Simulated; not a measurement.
Functionals compared on the (100) surface of anatase TiO2 in its 1x1 cell (cut with top plane 4 O + 2 Ti, bottom plane 4 O + 2 Ti), outermost plane spacing 1.90 Å in the ideal cut, in the program (plane waves, PAW). The structure was relaxed with PBE; the other rows are single points on it, each with its references at the same level. Cutoff 420 eV (500 eV for r2SCAN). Ionisation potential less electron affinity is the bulk band gap; PBE's edges come from a band calculation, the others move with the bulk's levels on the slab's mesh.

Slab: 42 atoms, O28Ti14, 11.4 Å thick at the start; k 7x3x1, smearing 0.025 eV, dipole-corrected; all atoms relaxed; start symmetry kept, larger cells not searched; no spin, no spin-orbit, no U. These notes are the PBE run's.

```json
[
 {"functional": "PBE", "surface energy (J/m²)": "0.59", "ionisation potential (eV)": "7.20", "electron affinity (eV)": "5.08", "rough cost of the single point": "–"},
 {"functional": "LDA", "surface energy (J/m²)": "0.97", "ionisation potential (eV)": "7.55", "electron affinity (eV)": "5.53", "rough cost of the single point": "very roughly 4 core-minutes"},
 {"functional": "PBEsol", "surface energy (J/m²)": "0.76", "ionisation potential (eV)": "7.25", "electron affinity (eV)": "5.16", "rough cost of the single point": "very roughly 4 core-minutes"},
 {"functional": "RPBE", "surface energy (J/m²)": "0.39", "ionisation potential (eV)": "7.07", "electron affinity (eV)": "4.90", "rough cost of the single point": "very roughly 4 core-minutes"},
 {"functional": "r2SCAN", "surface energy (J/m²)": "0.85", "ionisation potential (eV)": "7.54", "electron affinity (eV)": "5.04", "rough cost of the single point": "about 6 core-minutes (a rough figure)"}
]
```

The program is an electronic-structure code.
